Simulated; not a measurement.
Starting structure for CO on the 1x1 (111) surface of rock-salt TiN (cut with top plane N), one in a 2x2 cell, started upright over the bridge between two top N atoms.

Host crystal: rock-salt TiN, a metal or without a clear band gap (PBE).

```yaml
crystal:
  lattice:
    - [6.00603, 0.00000, 0.00000]
    - [-3.00301, 5.20137, 0.00000]
    - [0.00000, 0.00000, 26.50000]
  atoms:
    - { symbol: N, position: [0.33333, 0.16667, 0.37010] }
    - { symbol: N, position: [0.33333, 0.66667, 0.37010] }
    - { symbol: N, position: [0.83333, 0.16667, 0.37010] }
    - { symbol: N, position: [0.83333, 0.66667, 0.37010] }
    - { symbol: Ti, position: [0.16667, 0.33333, 0.39923] }
    - { symbol: Ti, position: [0.16667, 0.83333, 0.39923] }
    - { symbol: Ti, position: [0.66667, 0.33333, 0.39923] }
    - { symbol: Ti, position: [0.66667, 0.83333, 0.39923] }
    - { symbol: N, position: [0.00000, 0.00000, 0.45713] }
    - { symbol: N, position: [0.00000, 0.50000, 0.45713] }
    - { symbol: N, position: [0.50000, 0.00000, 0.45713] }
    - { symbol: N, position: [0.50000, 0.50000, 0.45713] }
    - { symbol: Ti, position: [0.33333, 0.16667, 0.50000] }
    - { symbol: Ti, position: [0.33333, 0.66667, 0.50000] }
    - { symbol: Ti, position: [0.83333, 0.16667, 0.50000] }
    - { symbol: Ti, position: [0.83333, 0.66667, 0.50000] }
    - { symbol: N, position: [0.16667, 0.33333, 0.54287] }
    - { symbol: N, position: [0.16667, 0.83333, 0.54287] }
    - { symbol: N, position: [0.66667, 0.33333, 0.54287] }
    - { symbol: N, position: [0.66667, 0.83333, 0.54287] }
    - { symbol: Ti, position: [0.00000, 0.00000, 0.60077] }
    - { symbol: Ti, position: [0.00000, 0.50000, 0.60077] }
    - { symbol: Ti, position: [0.50000, 0.00000, 0.60077] }
    - { symbol: Ti, position: [0.50000, 0.50000, 0.60077] }
    - { symbol: N, position: [0.33333, 0.16667, 0.62990] }
    - { symbol: N, position: [0.33333, 0.66667, 0.62990] }
    - { symbol: N, position: [0.83333, 0.16667, 0.62990] }
    - { symbol: N, position: [0.83333, 0.66667, 0.62990] }
    - { symbol: C, position: [0.08333, 0.41667, 0.70688] }
    - { symbol: O, position: [0.08333, 0.41667, 0.75027] }
```

Computed with PBE (plane waves to 420 eV, PAW).

Set-up: 30 atoms, 6.9 Å thick at the start under the adsorbate (thin: gaps and levels are the slab's own); mesh 5x5x1; 0.1 eV smearing; dipole correction on; 12 atoms held, the rest relaxed; start symmetry kept, larger cells not searched; no spin, no spin-orbit, no U, no dispersion correction. Held atoms (counted from 1): 1, 2, 3, 4, 5, 6, 7, 8, 9, 10, 11, 12.

Problem. Which atoms move most when this structure relaxes, how far, and what energy is gained?

Solution. the energy falls by 0.51 eV. At the end no host atom lies within bonding distance. In PBE it is, or lies within 0.03 eV of, the lowest of the starts that converged. Moves over a fifth of the largest (Å, atoms counted from 1):

```json
[
 {"atom": "C29", "Δx": "0.51", "Δy": "-0.30", "Δz": "1.51"},
 {"atom": "O30", "Δx": "-0.26", "Δy": "0.15", "Δz": "1.07"}
]
```

Path of the relaxation:

| step | E − E_final (eV) | largest force component (eV/Å) |
|---|---|---|
| 1 | 0.513 | 2.425 |
| 3 | 0.171 | 0.338 |
| 6 | 0.049 | 1.929 |
| 8 | 0.007 | 0.150 |
| 13 | 0.002 | 0.040 |
| 15 | 0.002 | 0.027 |
| 19 | 0.000 | 0.027 |
| 23 | 0.000 | 0.008 |
